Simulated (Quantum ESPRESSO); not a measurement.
```
CELL_PARAMETERS angstrom
      0.00000     2.84314     2.84314
      2.84314     0.00000     2.84314
      2.84314     2.84314     0.00000
ATOMIC_POSITIONS crystal
  Ge 0.00508 0.00508 0.00508
  Ge 0.25000 0.25000 0.25000
```

Method: PBE, PSlibrary ultrasoft (PBE) pseudopotentials (plane waves; Quantum ESPRESSO 7.5).

The set-up and first iterations of a Quantum ESPRESSO log for Ge (R-3m, 2 atoms in the cell):

```
     Message from routine setup:
     using ibrav=0 with symmetry is DISCOURAGED, use correct ibrav instead
     G-vector sticks info
     --------------------
     sticks:   dense  smooth     PW     G-vecs:    dense   smooth      PW
     Sum         721     475    151                12627     6855    1243

     bravais-lattice index     =            0
     lattice parameter (alat)  =       7.5982  a.u.
     unit-cell volume          =     310.1870 (a.u.)^3
     number of atoms/cell      =            2
     number of atomic types    =            1
     number of electrons       =         8.00
     number of Kohn-Sham states=            8
     kinetic-energy cutoff     =      30.0000  Ry
     charge density cutoff     =     180.0000  Ry
     scf convergence threshold =      1.0E-10
     mixing beta               =       0.5000
     number of iterations used =            8  plain     mixing
     Exchange-correlation= PBE
   [... lines left out ...]
               a(1) = (   0.000000   0.707107   0.707107 )
               a(2) = (   0.707107   0.000000   0.707107 )
               a(3) = (   0.707107   0.707107   0.000000 )

     reciprocal axes: (cart. coord. in units 2 pi/alat)
               b(1) = ( -0.707107  0.707107  0.707107 )
               b(2) = (  0.707107 -0.707107  0.707107 )
               b(3) = (  0.707107  0.707107 -0.707107 )

     ./Ge.pbe-n-rrkjus_psl.1.0.0.UPF
     Pseudo is Ultrasoft + core correction, Zval =  4.0
     Using radial grid of 1207 points,  4 beta functions with:
     Q(r) pseudized with 0 coefficients

     atomic species   valence    mass     pseudopotential
     Ge                4.00    72.63000     Ge( 1.00)

      6 Sym. Ops. (no inversion) found

   Cartesian axes

     site n.     atom                  positions (alat units)
         1        Ge     tau(   1) = (   0.0071800   0.0071800   0.0071800  )
         2        Ge     tau(   2) = (   0.3535534   0.3535534   0.3535534  )

     number of k points=   231  Marzari-Vanderbilt smearing, width (Ry)=  0.0007

     Number of k-points >= 100: set verbosity='high' to print them.

     Dense  grid:    12627 G-vectors     FFT dimensions: (  36,  36,  36)

     Smooth grid:     6855 G-vectors     FFT dimensions: (  27,  27,  27)

     Initial potential from superposition of free atoms

     starting charge       7.9985, renormalised to       8.0000
     Self-consistent Calculation

     iteration #  1     ecut=    30.00 Ry     beta= 0.50

     Threshold (ethr) on eigenvalues was too large:
     Diagonalizing with lowered threshold

     total energy              =     -23.56973431 Ry
     estimated scf accuracy    <       0.03096515 Ry

     iteration #  2     ecut=    30.00 Ry     beta= 0.50

     total energy              =     -23.56934029 Ry
     estimated scf accuracy    <       0.00620053 Ry

     iteration #  3     ecut=    30.00 Ry     beta= 0.50

     total energy              =     -23.56953798 Ry
     estimated scf accuracy    <       0.00005398 Ry
```

Task: How does the run end?

Result: The run ended unconverged after 100 iterations. It gives no final result for the task that was set. Warnings to mind: WARNING: integrated charge=     8.00430919, expected=     8.00000000; WARNING: integrated charge=     8.00299960, expected=     8.00000000; WARNING: integrated charge=     8.00074568, expected=     8.00000000. The log goes on:

```
   [... 95 blocks of this kind left out ...]

     iteration # 99     ecut=    30.00 Ry     beta= 0.50

     WARNING: integrated charge=     8.00338196, expected=     8.00000000

     total energy              =     -23.56954682 Ry
     estimated scf accuracy    <       0.00000018 Ry

     iteration #100     ecut=    30.00 Ry     beta= 0.50
     Minimization algorithm failed to find Fermi energy: reverting to bisection
     Possible cause: smearing is larger than the electronic band-gap.

     WARNING: integrated charge=     8.00328205, expected=     8.00000000

     total energy              =     -23.56954682 Ry
     estimated scf accuracy    <       0.00000019 Ry
     End of self-consistent calculation

     convergence NOT achieved after 100 iterations: stopping

   JOB DONE.
```

The starting cell has typed, rounded lattice constants, without a prior relaxation at this level. Its lattice was rescaled by up to half a per cent. One atom was moved a little off its site on purpose.

The run was DFT, PBE, plane waves, PSlibrary ultrasoft (PBE) pseudopotentials. Main settings of its input:

ecutwfc: 30 Ry
ecutrho: 180 Ry
occupations: smearing
smearing: cold
degauss: 0.000734986 Ry
potentials: {Ge: Ge.pbe-n-rrkjus_psl.1.0.0.UPF}
K_POINTS: automatic 13 13 13 0 0 0
conv_thr: 1e-10 Ry
mixing_beta: 0.5
